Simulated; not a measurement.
Subject: the formation energy of CaB2 (P6/mmm) from the elements. Reaction: 2 B (R-3m) + Ca (fcc) → CaB2 (P6/mmm). The sign is products less reactants. The value is per atom of the solid.

CaB2 (P6/mmm), 3 atoms in the cell; this is a structure built by hand that this text hasn't matched to a measured one, k-point mesh 12×12×8 on the run's own vectors.
```
CaB2
1.0
    3.22050     0.00000     0.00000
   -1.61025     2.78904     0.00000
    0.00000     0.00000     4.06809
Ca B
1 2
Direct
  0.00000   0.00000   0.00000
  0.33333   0.66667   0.50000
  0.66667   0.33333   0.50000
```

B (R-3m), 12 atoms in the cell, k-point mesh 8×8×8 on the run's own vectors. Conventional cell: a = b = 4.899 Å, c = 12.546 Å, α = β = 90.00°, γ = 120.00°.

Ca (fcc, Fm-3m), 1 atom in the cell, k-point mesh 18×18×18 on the run's own vectors. Conventional cell: a = b = c = 5.526 Å, α = β = γ = 90.00°.

Computed with an electronic-structure code (plane waves, PAW), the program's default PAW set, cutoff 420 eV. The structures are at rest with PBE. Neutral cells; Fermi-Dirac smearing of at most 0.10 eV in the solids, energies taken to zero width. A dispersion term (D3(BJ), or D4 for r2SCAN) was computed beside these levels and is taken off wherever the name lacks it. Nuclei at rest; no vibrational terms. Cells are local rest points, mostly with their start's symmetry.

What value does PBE give?

-0.14 eV/atom, for 2 B (R-3m) + Ca (fcc) → CaB2 (P6/mmm).

The program is a first-principles code.
